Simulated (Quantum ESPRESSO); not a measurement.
A self-consistent single point of a sheet of TiTe2 (3 atoms in the cell) with Quantum ESPRESSO.

Method: PBE, PseudoDojo standard norm-conserving (PBE) pseudopotentials (plane waves; Quantum ESPRESSO).

The change in words: lattice scaled in the plane by 1.03; ecutwfc: 85 Ry → 51 Ry. Reference geometry:
```
CELL_PARAMETERS angstrom
      3.81111     0.00000     0.00000
     -1.90556     3.30052     0.00000
      0.00000     0.00000    17.17063
ATOMIC_POSITIONS crystal
  Ti 0.00000 0.00000 0.50000
  Te 0.33333 0.66667 0.59233
  Te 0.66667 0.33333 0.40767
```

Reference input (self-consistent single point, DFT, PBE, plane waves, PseudoDojo standard norm-conserving (PBE) pseudopotentials): ecutwfc = 85 Ry; occupations = smearing; smearing = gaussian; degauss = 0.0073499 Ry; potentials = {Ti: Ti.upf, Te: Te.upf}; K_POINTS = automatic 7 7 1 0 0 0; conv_thr = 1e-10 Ry; mixing_beta = 0.3. This run's input differs from it in these lines:

```diff
@@ -9,7 +9,7 @@
     ibrav = 4,
-    celldm(1) = 7.20196015,
-    celldm(3) = 4.5054106645,
+    celldm(1) = 7.41801899,
+    celldm(3) = 4.3741850904,
     nat = 3,
     ntyp = 2,
-    ecutwfc = 85,
+    ecutwfc = 51,
     occupations = 'smearing',
```

Log, with long lists cut:

```
     Self-consistent Calculation

     iteration #  1     ecut=    51.00 Ry     beta= 0.30

     Threshold (ethr) on eigenvalues was too large:
     Diagonalizing with lowered threshold

     negative rho (up, down):  3.057E-04 0.000E+00

     total energy              =    -537.68171378 Ry
     estimated scf accuracy    <       0.09799417 Ry

     iteration #  2     ecut=    51.00 Ry     beta= 0.30

     negative rho (up, down):  1.773E-04 0.000E+00

     total energy              =    -537.68474958 Ry
     estimated scf accuracy    <       0.02662519 Ry

     iteration #  3     ecut=    51.00 Ry     beta= 0.30

     negative rho (up, down):  9.224E-05 0.000E+00

     total energy              =    -537.68690874 Ry
     estimated scf accuracy    <       0.01892575 Ry

   [... 9 blocks of this kind left out ...]

     iteration # 13     ecut=    51.00 Ry     beta= 0.30

     total energy              =    -537.68913865 Ry
     estimated scf accuracy    <          2.9E-10 Ry

     iteration # 14     ecut=    51.00 Ry     beta= 0.30
     End of self-consistent calculation

     the Fermi energy is     0.4341 ev

!    total energy              =    -537.68913865 Ry
     estimated scf accuracy    <          6.4E-11 Ry
     smearing contrib. (-TS)   =      -0.00053260 Ry
     internal energy E=F+TS    =    -537.68860605 Ry

     convergence has been achieved in  14 iterations

     Forces acting on atoms (cartesian axes, Ry/au):

     atom    1 type  1   force =     0.00000000    0.00000000    0.00000000
     atom    2 type  2   force =    -0.00000000    0.00000000    0.02466770
     atom    3 type  2   force =     0.00000000    0.00000000   -0.02466770

     Total force =     0.034885     Total SCF correction =     0.000018

          total   stress  (Ry/bohr**3)                   (kbar)     P=     -230.41
  -0.00160741  -0.00000000   0.00000000         -236.46       -0.00        0.00
  -0.00000000  -0.00160741   0.00000000           -0.00     -236.46        0.00
   0.00000000   0.00000000  -0.00148417            0.00        0.00     -218.33

   JOB DONE.
```

The run converged in 14 iterations. Against the reference run the free energy goes up by 1.38 eV/atom and the largest force goes from 1.146 to 0.634 eV/Å. Most of the energy rise comes from the cutoff, as 51 Ry is too low for these potentials, and not from the stretched lattice. The large negative pressure is likewise mostly an artefact of the small basis.

The starting cell was generated: these elements placed on a structure prototype, without a prior relaxation; it need not be a known phase or ordering of this composition. Its lattice was rescaled in the plane by a random factor within 2.5 % of one. For this run, on top of that: lattice scaled in the plane by 1.03. Spin polarisation is off, so a magnetic state, if there is one, cannot be reached.

Cost on one core of a shared machine: roughly 40 s.
